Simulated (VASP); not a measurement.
**PdIn: stress against strain**

PdIn (CsCl type, Pm-3m, 18.073 Å³/atom and stress up to 0.07 GPa in the relaxed cell, cube axes along x, y and z) under an equal strain ε along x and y, with z held. PBE in VASP (plane waves, PAW), 480 eV, 14×14×14 Γ-centred mesh, Methfessel-Paxton smearing 0.10 eV; ions are relaxed, or left where forces stay under 0.02 eV/Å, within the symmetry of each cell. Against the start cell, which lies near the measured one, the relaxed cell differs by 5.3 % in volume; the values below rest on it. Stress is positive for a compressed cell.

Here s stands for strain and y for stress xx.

| strain (%) | stress xx (GPa) |
|---|---|
| -1.50 | 3.68 |
| -1.00 | 2.31 |
| -0.50 | 1.06 |
| 0.00 | -0.07 |
| 0.50 | -1.13 |
| 1.00 | -2.15 |
| 1.50 | -3.14 |
| 3.00 | ? |

Q: Fit y against s with a straight line, and predict the withheld value at s = 3.00.

A: Means: s 0, y 0.080. About the means, the sum of products is -15.785 and the sum of squares of s is 7.0000; the slope is their ratio. Least squares gives y = 0.080 - 2.2550·s. Residuals (row less fit): 0.218, -0.025, -0.147, -0.150, -0.083, 0.025, 0.162; standard error 0.159 (degrees of freedom: 5). The slope gives the elastic constants C11 + C12 = about 230 GPa. At the withheld row, y = 0.080 - 2.2550 × 3.0 = -6.685 GPa. The calculation gives -5.78 GPa, 0.905 GPa above the prediction (9.6 % of the range of y with the withheld value counted in). The row lies outside the fitted rows, so this is an extrapolation. From the scatter of the fitted rows alone, a prediction at this place has a standard error of 0.247 GPa, so the miss is 3.7 times that.

A polynomial of degree 2 through the 12 other runs of the series gives -5.63 there, so most of the miss is curvature that the fit leaves out. In a metal these values are sensitive to mesh and smearing; energies are taken to zero smearing, stresses follow the free energy. The runs aren't spin-polarised. For PdIn: the electron count is odd and the run is not spin-polarised, which forces a metal. Rows are the converged runs of the series near zero and its far end, less any whose ions stayed unrelaxed beside relaxed ones; series whose fitted rows scatter by over a few per cent of the range, as at a crossing or softening among them, aren't shown in this form. Most that stay on the fit to the last digits aren't either.
